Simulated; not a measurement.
## A computed series for K2S: response to strain

The reference is K2S in the anti-fluorite structure (space group Fm-3m, No. 225).

```yaml
crystal:
  lattice:
    - [0.00000, 3.66799, 3.66799]
    - [3.66799, 0.00000, 3.66799]
    - [3.66799, 3.66799, 0.00000]
  atoms:
    - { symbol: K, position: [0.25000, 0.25000, 0.25000] }
    - { symbol: K, position: [0.75000, 0.75000, 0.75000] }
    - { symbol: S, position: [0.00000, 0.00000, 0.00000] }
```

Cartesian axes are those of the cell as printed.

Strains are applied to the cell and any free atomic positions relax; under biaxial strain the out-of-plane vector relaxes too.

All numbers come from an electronic-structure code, PBEsol, PAW, cutoff 420 eV, scalar-relativistic without spin-orbit coupling.

| biaxial strain, plane normal [001], relaxed out of plane (%) | out-of-plane strain (%) |
|---|---|
| 0 | 0.00 |
| 0.5 | -0.31 |
| 1 | ? |
| 1.5 | -0.95 |
| 2 | -1.25 |
| 2.5 | -1.55 |
| 3 | -1.84 |

### Question
Fit ε⊥ = −νε + γε² (strains in %) to the rows shown and predict the withheld row.

### Answer
Least squares on the printed values gives ν = 0.65 (the biaxial Poisson response) and γ = 0.011 (largest residual 0.01 %); this predicts -0.64 %, and the run gives -0.63 %, in agreement.

No phonon test of stability was made.
